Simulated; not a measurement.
SnO2, response to strain

The parent structure is SnO2 in the rutile structure (space group P4_2/mnm, No. 136).

```
SnO2
1.0
    4.82757     0.00000     0.00000
    0.00000     4.82757     0.00000
    0.00000     0.00000     3.23813
Sn O
2 4
Cartesian
  0.00000   0.00000   0.00000
  2.41379   2.41379   1.61907
  1.48004   1.48004   0.00000
  3.89382   0.93375   1.61907
  0.93375   3.89382   1.61907
  3.34753   3.34753   0.00000
```

Cartesian axes are those of the cell as printed.

Strains are applied to the cell and any free atomic positions relax.

Computed with Kohn–Sham DFT with the PBE functional, run with PAW and 420 eV plane waves, no SOC.

Notes on the quantities. pressure: mean of the normal stresses, compression positive; energy relative to the base: free energy F.

```tsv
change	pressure	energy relative to the base	band gap
base	0.00 GPa	0 meV/atom	0.68 eV
tensor shear ε_xz = +2.00 %	0.12 GPa	+5.3 meV/atom	0.67 eV
tensor shear ε_xz = +0.67 %	0.01 GPa	…	0.68 eV
tensor shear ε_xz = +0.33 %	0.00 GPa	+0.2 meV/atom	0.68 eV
tensor shear ε_xz = +1.00 %	0.03 GPa	…	0.68 eV
tensor shear ε_xz = +1.33 %	0.05 GPa	…	0.68 eV
```

Complete the table.


- tensor shear ε_xz = +0.67 %, energy relative to the base: +0.6 meV/atom
- tensor shear ε_xz = +1.00 %, energy relative to the base: +1.3 meV/atom
- tensor shear ε_xz = +1.33 %, energy relative to the base: +2.4 meV/atom

Stability against distortions was not tested.
